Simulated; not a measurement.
```xyz
8
Lattice="4.2077 0.0000 0.0000 0.0000 6.9016 0.0000 0.0000 0.0000 7.0705" Properties=species:S:1:pos:R:3 pbc="T T T"
Ga     0.0000    -0.0439    -0.0437
As     0.0000     2.5020     0.0959
Ga     2.1039     3.4069     1.1857
As     2.1039     5.9527     1.0461
In     2.1039     0.0643     3.5239
P      2.1039     2.6676     3.4525
In     0.0000     3.5150     4.6886
P      0.0000     6.1184     4.7601
```

Computed with PBE (plane waves to 420 eV, PAW). No spin–orbit coupling; PBE gaps are too small against experiment. Its k-point mesh 7×5×5, Fermi–Dirac width 0.01 eV.

**Question.** This cell holds two materials in layers. Name them, and give its gap.

**Answer.** A (10-10) superlattice of 1 layers of GaAs and 1 of InP (both in the wurtzite type), in-plane lattice that of InP; the cell holds Ga2As2In2P2 (GaAs and InP held in this type, which need not be the stable form).
- strain of bulk GaAs held on this lattice, in plane and along the normal = +3.89 and +3.41 %, then -1.74 %
- PBE gap of the superlattice over the mesh and listed points off it = 0.09 eV
